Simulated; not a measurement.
Starting structure for the (10-10) surface of 2H silicon carbide (a metastable polymorph) in its 1x1 cell (cut with top plane C + Si, bottom plane C + Si), relaxed from an ideal cut (the real face may reconstruct), outermost plane spacing 0.89 Å in the ideal cut, from a spin-polarised start.

```
CELL_PARAMETERS angstrom
      3.09217     0.00000     0.00000
      0.00000     5.07395     0.00000
      0.00000     0.00000    28.00000
ATOMIC_POSITIONS crystal
  C  0.50000 0.37593 0.29278
  Si 0.50000 0.00007 0.29278
  C  0.00000 0.87593 0.32466
  Si 0.00000 0.50007 0.32466
  C  0.00000 0.37593 0.38842
  Si 0.00000 0.00007 0.38842
  C  0.50000 0.87593 0.42030
  Si 0.50000 0.50007 0.42030
  C  0.50000 0.37593 0.48406
  Si 0.50000 0.00007 0.48406
  C  0.00000 0.87593 0.51594
  Si 0.00000 0.50007 0.51594
  C  0.00000 0.37593 0.57970
  Si 0.00000 0.00007 0.57970
  C  0.50000 0.87593 0.61158
  Si 0.50000 0.50007 0.61158
  C  0.50000 0.37593 0.67534
  Si 0.50000 0.00007 0.67534
  C  0.00000 0.87593 0.70722
  Si 0.00000 0.50007 0.70722
```

The numbers are results of PBE (plane waves to 420 eV, PAW), not measurements.

Slab: 20 atoms, C10Si10, 11.6 Å thick at the start; k 8x5x1, smearing 0.025 eV, dipole-corrected; all atoms relaxed; start symmetry kept, larger cells not searched; spin-polarised from one start with parallel moments (other orders not tried), no spin-orbit, no U.

**Question.** Which atoms move most when this structure relaxes, how far, and what energy is gained?

**Answer.** the energy falls by 1.34 eV. The run ends with a moment of 0.0 μB a cell. Moves over a fifth of the largest (Å, atoms counted from 1):

```
atom    Δx     Δy     Δz
----  ----  -----  -----
Si2   0.00   0.11   0.25
Si20  0.00   0.11  -0.25
C1    0.00  -0.06   0.09
C19   0.00  -0.06  -0.09
Si4   0.00  -0.05  -0.07
Si18  0.00  -0.05   0.07
C3    0.00  -0.06  -0.04
C17   0.00  -0.06   0.04
```

Path of the relaxation:

```json
[
 {"step": "1", "E − E_final (eV)": "1.336"},
 {"step": "2", "E − E_final (eV)": "0.405"},
 {"step": "3", "E − E_final (eV)": "0.168"},
 {"step": "4", "E − E_final (eV)": "0.025"},
 {"step": "5", "E − E_final (eV)": "0.007"},
 {"step": "6", "E − E_final (eV)": "0.000"},
 {"step": "7", "E − E_final (eV)": "0.000"}
]
```
